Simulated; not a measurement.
Functionals compared on OH on monolayer 1H MoS2, one in a 3x3 cell, started at the site 'hollow S-S-S', in the program (plane waves, PAW). The structure was relaxed with PBE; the other rows are single points on it, each with its references at the same level. Cutoff 420 eV (500 eV for r2SCAN). The points keep PBE's geometry, so the relaxation of a polaron and the settling of charge on one site are left out.

Set-up: 29 atoms; mesh 2x2x1; 0.01 eV smearing; dipole correction on; 1 atoms held, the rest relaxed; no symmetry held; spin-polarised, ending with about 1.0 μB a cell; orders that need a larger cell were not tried, no spin-orbit, no U, no dispersion correction. At the end it is bonded to S. In PBE it is, or lies within 0.03 eV of, the lowest of the starts that converged. These notes are the PBE run's. RPBE: The program's check for a lower electronic state was not made. r2SCAN: The program's check for a lower electronic state was not made. Adsorption energies are against H2O(g) − ½ H2(g). A negative adsorption energy means that the adsorbate is more stable on the surface than in its reference.

| functional | adsorption energy (eV) | magnetic moment of the cell (μB) | rough cost of the single point |
|---|---|---|---|
| PBE | 2.48 | 1.00 | – |
| RPBE | 2.59 | 1.00 | around 3 core-minutes (rough) |
| r2SCAN | 2.53 | 1.00 | roughly 7 core-minutes |

The program is an electronic-structure code.
